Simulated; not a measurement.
Start of a relaxation of Au 15R (hchhh) (a stacking that need not occur in nature):

```yaml
crystal:
  lattice:
    - [2.94007, 0.00000, 0.00000]
    - [-1.47004, 2.54618, 0.00000]
    - [0.00000, 0.00000, 36.00840]
  atoms:
    - { symbol: Au, position: [0.00000, 0.00000, 0.00000] }
    - { symbol: Au, position: [0.66667, 0.33333, 0.06667] }
    - { symbol: Au, position: [0.33333, 0.66667, 0.13333] }
    - { symbol: Au, position: [0.66667, 0.33333, 0.20000] }
    - { symbol: Au, position: [0.33333, 0.66667, 0.26667] }
    - { symbol: Au, position: [0.66667, 0.33333, 0.33333] }
    - { symbol: Au, position: [0.33333, 0.66667, 0.40000] }
    - { symbol: Au, position: [0.00000, 0.00000, 0.46667] }
    - { symbol: Au, position: [0.33333, 0.66667, 0.53333] }
    - { symbol: Au, position: [0.00000, 0.00000, 0.60000] }
    - { symbol: Au, position: [0.33333, 0.66667, 0.66667] }
    - { symbol: Au, position: [0.00000, 0.00000, 0.73333] }
    - { symbol: Au, position: [0.66667, 0.33333, 0.80000] }
    - { symbol: Au, position: [0.00000, 0.00000, 0.86667] }
    - { symbol: Au, position: [0.66667, 0.33333, 0.93333] }
```

Method: PBE (plane waves to 420 eV, PAW). Spin–orbit coupling is left out. Its k-point mesh 27×27×3, Fermi–Dirac width 0.1 eV.

Held fixed: nothing of the cell; free forces relaxed under 0.01 eV/Å.

### Question
What does it relax into, and how much energy is released?

### Answer
The energy falls by 0.025 eV, and the end has space group R-3m, which the start had and the run cannot lower.

```yaml
crystal:
  lattice:
    - [2.91699, 0.00000, 0.00000]
    - [-1.45850, 2.52619, 0.00000]
    - [0.00000, 0.00000, 36.62333]
  atoms:
    - { symbol: Au, position: [0.00000, 0.00000, 0.00015] }
    - { symbol: Au, position: [0.66667, 0.33333, 0.06667] }
    - { symbol: Au, position: [0.33333, 0.66667, 0.13318] }
    - { symbol: Au, position: [0.66667, 0.33333, 0.19996] }
    - { symbol: Au, position: [0.33333, 0.66667, 0.26671] }
    - { symbol: Au, position: [0.66667, 0.33333, 0.33348] }
    - { symbol: Au, position: [0.33333, 0.66667, 0.40000] }
    - { symbol: Au, position: [0.00000, 0.00000, 0.46652] }
    - { symbol: Au, position: [0.33333, 0.66667, 0.53329] }
    - { symbol: Au, position: [0.00000, 0.00000, 0.60004] }
    - { symbol: Au, position: [0.33333, 0.66667, 0.66682] }
    - { symbol: Au, position: [0.00000, 0.00000, 0.73333] }
    - { symbol: Au, position: [0.66667, 0.33333, 0.79985] }
    - { symbol: Au, position: [0.00000, 0.00000, 0.86663] }
    - { symbol: Au, position: [0.66667, 0.33333, 0.93337] }
```
